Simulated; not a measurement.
**CaHBr, response to strain**

Consider CaHBr (space group P4/nmm, No. 129; a = 3.833 Å, c = 8.240 Å; layered, stacked along the Cartesian z axis).

Strains are applied to the cell and any free atomic positions relax.

All numbers come from r2SCAN/PAW, no SOC, earlier PAW set.

Computed cases, in order: isotropic strain −4.47 %; isotropic strain −1.55 %; the unstrained base; isotropic strain +0.45 %.

**Question.** Between which two neighbouring cases does the gap turn between direct and indirect?

**Answer.** Between isotropic strain −1.55 % (4.58 eV, indirect, A–Z (87 % along) → Z) and the unstrained base (4.63 eV, direct at Z). The whole series: isotropic strain −4.47 %: 4.45 eV, indirect, A–Z (87 % along) → Z; isotropic strain −1.55 %: 4.58 eV, indirect, A–Z (87 % along) → Z; the unstrained base: 4.63 eV, direct at Z; isotropic strain +0.45 %: 4.63 eV, direct at Z.

Stability against distortions was not tested. No dispersion term is included, though the crystal is made of layers, chains or molecules, so its spacings can come out too wide.
